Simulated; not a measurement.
Substrate model: wurtzite AlN(10-10), 3x2 cell, 3 double layers, lowest double layer fixed; cell 9.3 x 10.0 Å; about 6 Å thick over its heavy atoms, 24 atoms held. All values below come from PBE-D3(BJ) (plane waves to 420 eV, PAW). k mesh 1 x 1 x 1. The slab states were run without spin polarisation. Slab thickness, cell and mesh are as stated and are not converged limits. Electronic energies at 0 K: ends relaxed, saddle points by climbing-image NEB or a search from the band's top, no zero-point energy. A partial Hessian shows a single imaginary mode at the top, within the atoms moved. The relaxed ends are local minima reached from one prepared geometry each.

Consider this step: PH3 dissociates at its P-H bond, P on Al and H on N (to an N site 3.2 Å from the Al that binds P).

Start:

```
atom    x (Å)  y (Å)   z (Å)
------  -----  -----  ------
Al(2)   1.562  2.446   6.446
N(3)    1.569  4.342   6.361
N(24)   3.114  1.851   7.228
Al(25)  3.114  0.095   6.974
Al(26)  4.666  2.446   6.446
N(27)   4.659  4.342   6.362
N(36)   3.114  6.850   7.222
Al(37)  3.114  5.058   7.122
P(a0)   3.111  4.289   9.497
H(a1)   4.159  4.820  10.294
H(a2)   2.024  4.787  10.264
H(a3)   3.124  2.942   9.931
```

End:

```
atom    x (Å)   y (Å)   z (Å)
------  -----  ------  ------
Al(2)   1.524   2.472   6.420
N(3)    1.595   4.353   6.388
N(24)   3.114   1.746   7.240
Al(25)  3.114  -0.093   6.988
Al(26)  4.704   2.472   6.421
N(27)   4.632   4.354   6.391
N(36)   3.114   6.936   7.183
Al(37)  3.113   5.105   7.348
P(a0)   3.087   4.149   9.546
H(a1)   4.096   5.027  10.052
H(a2)   2.012   4.985   9.987
H(a3)   3.112   2.097   8.214
```

### Question
Give the geometry at the top of the path.

### Answer
```
atom    x (Å)  y (Å)  z (Å)
------  -----  -----  -----
Al(2)    1.56   2.44   6.44
N(3)     1.59   4.34   6.39
N(24)    3.11   1.80   7.23
Al(25)   3.11   0.03   6.97
Al(26)   4.67   2.44   6.44
N(27)    4.64   4.34   6.39
N(36)    3.11   6.90   7.21
Al(37)   3.11   5.11   7.20
P(a0)    3.10   3.94   9.38
H(a1)    4.18   4.06  10.29
H(a2)    2.00   4.05  10.26
H(a3)    3.11   2.57   8.73
```
It lies 0.13 eV over the start.
